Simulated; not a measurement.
A calculation on WS₂ (P-6m2, No. 187, 9 atoms in the cell: a slab of three layers with vacuum between its periodic images; start mp-1025571; a measured phase of this formula has another space group) returned cohesive energy 5.53 eV/atom, band gap 1.48 eV.

Problem. Which level of theory produced these numbers?
A) r²SCAN+rVV10
B) r²SCAN
C) LDA
D) PBEsol

Solution. B, r²SCAN

The others give: r²SCAN+rVV10 5.76 eV/atom, 1.23 eV; PBEsol 6.22 eV/atom, 1.33 eV; LDA 6.91 eV/atom, 1.09 eV.

Unless a cell is named, each level is at its own relaxed cell (LDA 25.71, PBEsol 26.97, r²SCAN 27.94, r²SCAN+rVV10 18.67 Å³/atom). These volumes include the vacuum, so they are not densities of bulk WS₂. Under r²SCAN+rVV10 the relaxation closed the vacuum and left a bulk-like stack of layers, so its energy and gap differ from the others' partly through the structure.

Spin–orbit coupling is included only where a level's name says +SOC; with heavier elements it mostly lowers gaps and can invert bands. Density-functional gaps are differences of (generalised) Kohn–Sham levels.

Caveats: the relaxation could not lower the start's symmetry, so the cell can be a saddle point above a distorted one (r²SCAN+rVV10, PBEsol, LDA, r²SCAN). The program's density-functional and Hartree–Fock values are scalar-relativistic unless marked +SOC, with PAW data made under PBE.

A start named mp-… is a Materials Project structure, which need not be a measured phase.
